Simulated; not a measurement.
Worked example: self-consistent single point of MnZn3 (P-6m2, 4 atoms in the cell) in the unnamed code.

Method: PBEsol, PAW files made with PBE (plane waves; the unnamed code).

The change in words: lattice scaled by 0.98. Reference geometry:
```
CELL_PARAMETERS angstrom
      2.72498     0.00000     0.00000
     -1.36249     2.35990     0.00000
      0.00000     0.00000     8.76211
ATOMIC_POSITIONS crystal
  Mn 0.66667 0.33333 0.00000
  Zn 0.66667 0.33333 0.50000
  Zn 0.33333 0.66667 0.24142
  Zn 0.33333 0.66667 0.75858
```
Moments meant for the start (each program seeds them in its own way; μB, in the order of the atoms Mn Zn Zn Zn): 4.0 0.0 0.0 0.0.

Reference input (self-consistent single point, DFT, PBEsol, plane waves, PAW files made with PBE): kpoints.mp_grid.grid = 11 11 3; hamiltonian.xc = pbesol; hamiltonian.pseudopotentials = {kind: paw} (the program's default PAW files); magnetization.spin_polarized = true; scf.occupations.method = gaussian; scf.occupations.width = 0.1 eV. This run's input differs from it in these lines:

```diff
@@ -2,5 +2,5 @@
   lattice:
-    - [2.724980, 0.000000, 0.000000]
-    - [-1.362490, 2.359902, 0.000000]
-    - [0.000000, 0.000000, 8.762110]
+    - [2.670480, 0.000000, 0.000000]
+    - [-1.335240, 2.312704, 0.000000]
+    - [0.000000, 0.000000, 8.586868]
   atoms:
```

Output (repeated stretches shortened):

```
SCF iter   1: F=—  HF=-13712.507335 eV  |F-HF|=—  |Δ(HF+E_count)|=         —  Δρ=1.00e-1 (↑8.70e-2 ↓1.00e-1)  dr2=1.31e1  dr2_m=3.22e0  M=2.005 μB ∫|m|=2.292 μB  β_m=0.30  ethr=3.10e-3  ⟨swp⟩=6.8  Hψ=10375  notcnv=0
Mixer restart at iter 1: flushing history
all-band conjugate gradients solve this SCF's bands
preconditioner: auto → none
   [... lines left out ...]
SCF iter  16: F=—  HF=-13711.207861 eV  |F-HF|=—  |Δ(HF+E_count)|=   9.39e-9  Δρ=5.95e-6 (↑5.19e-6 ↓5.95e-6)  dr2=1.16e-7  dr2_m=9.41e-10  M=1.989 μB ∫|m|=2.303 μB  β_m=0.49  ethr=8.49e-11  ⟨swp⟩=2.0  Hψ=3148  notcnv=0  defer=117
SCF iter  17: F=-13711.207861 eV  HF=-13711.207861 eV  |F-HF|=1.30e-8  |Δ(HF+E_count)|=   6.03e-9  Δρ=2.80e-6 (↑2.80e-6 ↓2.28e-6)  dr2=1.29e-8  dr2_m=1.68e-10  M=1.989 μB ∫|m|=2.303 μB  ethr=8.49e-11  ⟨swp⟩=9.0  Hψ=10425  notcnv=0
SCF 1 converged in 17 iterations: F = -13711.207861 eV  dr2 = 1.29e-8
Magnetization: 1.9894 μB (26.4947 up, 24.5053 down)
Absolute magnetization: 2.3102 μB (∫|ρ↑−ρ↓|, with the PAW one-centre terms)
Spin contamination: 0.1093 ħ² per cell (⟨S²⟩ above its minimum at these occupations)
Per-site moments (μB) at R_I (Å): [(2.0715436194599963, 1.065708478873781), (-0.016980091625043894, 1.1015731142443248), (-0.027538563503447532, 1.0657084788737812), (-0.027538563503447116, 1.065708478873781)]
Free energy (F): -13711.207861 eV
Internal energy: -13711.197802 eV  (E = F + TS)
E sigma→0 (E₀):  -13711.202831 eV
Entropy (-TS):   -0.010059 eV (-2.515 meV/atom)
Fermi energy:    13.353849 eV
--- Forces (eV/Å), atoms counted from 1 ---
  atom   1  Mn    -0.00000000     0.00000000     0.00000000
   [... lines left out ...]
  atom   4  Zn     0.00000000    -0.00000000     0.00731775
--- Stress (GPa, compression-positive) ---
       -2.486330      -0.000000      -0.000000
       -0.000000      -2.486330      -0.000000
       -0.000000      -0.000000      -1.498169
  P = ⅓ Tr σ = -2.1569 GPa (-21.569 kbar)
  The stress holds the Pulay correction. Without it, at fixed plane waves, as pw.x and ABINIT print it: P = -2.3115 GPa
```

The run converged in 17 iterations. Against the reference run the free energy goes down by 22.9 meV/atom, the pressure goes from -6.55 to -2.16 GPa, the largest force goes from 0.053 to 0.007 eV/Å and the size of the net moment goes from 0.61 to 0.50 μB/atom.

The starting cell comes from a database of computed structures (which also holds hypothetical and non-ambient phases and stackings), without a prior relaxation at this level. For this run, on top of that: lattice scaled by 0.98. With one magnetic atom in the cell only a parallel order is possible. The unnamed code's pressure includes its estimate of the finite-basis (Pulay) stress.

Keys are those of the unnamed code.
